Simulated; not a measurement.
A run: Sr with a change (tensor shear ε_xy = +1.71 %); Kohn–Sham DFT with the PBE functional, run with PAW and 420 eV plane waves, without spin-orbit coupling.

Input:

Input:
```yaml
crystal:
  lattice:
    - [0.0515472691, 3.0144601841, 3.0144601841]
    - [3.0144601841, 0.0515472691, 3.0144601841]
    - [3.0660074532, 3.0660074532, 0]
  atoms:
    - { symbol: Sr, position: [0, 0, 0] }
basis: { ecutwfc: 420, ecutrho_ratio: 4, xc_grid: 2, fft_grid_basis: typed }
kpoints: { mp_grid: { grid: [13, 13, 13] } }
hamiltonian:
  xc: pbe
  dispersion: none
  pseudopotentials: { kind: paw }
scf: { occupations: { method: fermi_dirac, width: 0.05 }, convergence: { dr2_threshold: 0.0000000001 } }
relax: { f_tol: 0.005, max_steps: 50 }
output: { forces: true, stress: true }
checkpoint: { write: state.ck, write_every: 1000 }
```

Output (explanatory and most iteration lines left out):

```
Relaxation: its limit of steps is 50 (relax.max_steps)
Pseudopotential: Sr, paw, valence charge 10
Crystal: 1 atoms, lattice volume = 54.769 Å³
Basis set: ecut = 420 eV, 1067 PW (Γ), exchange–correlation on 60×60×60 points (8 copies of the dense FFT grid, shifted against one another)
Bands: 9, of which v1, the nominal top of the filled ones, is band 5 counted from 1 (4 counted from 0)
Symmetry: 8 space group operations
Space group: Immm (ITA 71), of the structure as read, at distance tolerance 3.8e-5 Å
k-points: 343 of 2197
Functional: x = pbe(κ = 0.804, μ = 0.2195149727645171), c = pbe(β = 0.06672455060314922)
SCF iter   1: F=—  HF=-3544.224186 eV  |F-HF|=—  |Δ(HF+E_count)|=         —  Δρ=9.96e-4  dr2=9.52e-4  ethr=1.77e-3  ⟨swp⟩=7.1  Hψ=27671  notcnv=0
SCF iter   2: F=—  HF=-3544.224675 eV  |F-HF|=—  |Δ(HF+E_count)|=   4.88e-4  Δρ=6.39e-4  dr2=4.74e-4  ethr=9.52e-6  ⟨swp⟩=2.3  Hψ=7661  notcnv=0
SCF 1 converged in 7 iterations: F = -3544.224677 eV  dr2 = 8.71e-11
relax step   1: F+E_penalty+E_count = -3544.22467671 eV  Δ(F+E_penalty+E_count) = +0.000e0 eV  max|allowed force component| = 0.000e0 eV/Å  Δτ_max = 0.0000 Å  (7 SCF iters, accepted)
SCF converged after 7 iterations
Free energy (F): -3544.224677 eV
Internal energy: -3544.213512 eV  (E = F + TS)
E sigma→0 (E₀):  -3544.219095 eV
Entropy (-TS):   -0.011164 eV (-11.164 meV/atom)
Fermi energy:    5.100727 eV
--- Forces (eV/Å), atoms counted from 1 ---
  atom   1  Sr     0.00000000     0.00000000    -0.00000000
--- Stress (GPa, compression-positive) ---
        0.034786      -0.343684       0.000000
       -0.343684       0.034786       0.000000
        0.000000      -0.000000       0.003423
  P = ⅓ Tr σ = 0.0243 GPa (0.243 kbar)
--- Relaxed structure (1 steps of the walk, 1 accepted, 0 SCFs on fresh bases) ---
  atoms:
    - { symbol: Sr, position: [0.0, 0.0, 0.0] }
```

The cells carry an imposed strain or load. No phonon test of stability was made. The cell was made from Sr in the fcc (Cu type) structure (space group Fm-3m, No. 225) by this change: tensor shear ε_xy = +1.71 %.
